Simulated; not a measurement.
Consider InAs in the zinc blende structure (space group F-43m, No. 216).

```yaml
crystal:
  lattice:
    - [0.00000, 3.09316, 3.09316]
    - [3.09316, 0.00000, 3.09316]
    - [3.09316, 3.09316, 0.00000]
  atoms:
    - { symbol: As, position: [0.75000, 0.75000, 0.75000] }
    - { symbol: In, position: [0.00000, 0.00000, 0.00000] }
```

Cartesian axes are those of the cell as printed.

All numbers come from PBE (plane waves to 420 eV, PAW, scalar-relativistic without spin-orbit coupling).

Before the change:

| Item | Value |
|---|---|
| Volume per atom | 29.59 Å³ |
| Pressure | 0.0 GPa |

Modification: biaxial strain +3.56 %, plane normal [001], relaxed out of plane (Cartesian); in-plane vectors clamped, the third vector and the atoms free.

**Question.** Predict the new energy relative to the base.

**Answer.** The energy grows by 15 meV/atom.

**Question.** What happens to the volume per atom?

**Answer.** The volume per atom goes up by 0.921 Å³ (29.59 Å³ → 30.52 Å³).

**Question.** What does the calculation give for the pressure after the change?

**Answer.** The pressure (mean of the normal stresses, compression positive) goes from zero to -1.4 GPa.

Whether these cells are dynamically stable was not tested. All final runs are without spin polarisation.

The program is a quantum-chemistry and plane-wave code.
